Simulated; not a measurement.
The reference is a 28-atom supercell of MoP (space group P-6m2, No. 187; a = 3.2063 Å, c = 3.1738 Å) at its relaxed geometry.

Level of theory: PBEsol/PAW, without spin-orbit coupling.

Base values:

| Quantity | Value |
|---|---|
| Mean distance from the defect site to its nearest host atoms | 244 pm |
| Pressure | 0.0 GPa |

It is then changed as follows: a neutral S on a P site, atoms relaxed at fixed cell, starting from a slightly rattled geometry.

**Question.** Estimate the effect on the largest displacement of a host atom from its site in the perfect cell, mean distance from the defect site to its nearest host atoms and pressure.

**Answer.** The largest displacement of a host atom from its site in the perfect cell comes out as 0.01 Å; the mean distance from the defect site to its nearest host atoms hardly moves (244 pm against 243 pm); the pressure stays essentially unchanged (0.0 GPa against -0.1 GPa).

In so small a cell the defect repeats every few ångströms: this is an ordered compound, not a dilute defect. All final runs are without spin polarisation. The defect cell, Mo14P13S, has an odd electron count. The defect cell is not spin-polarised.
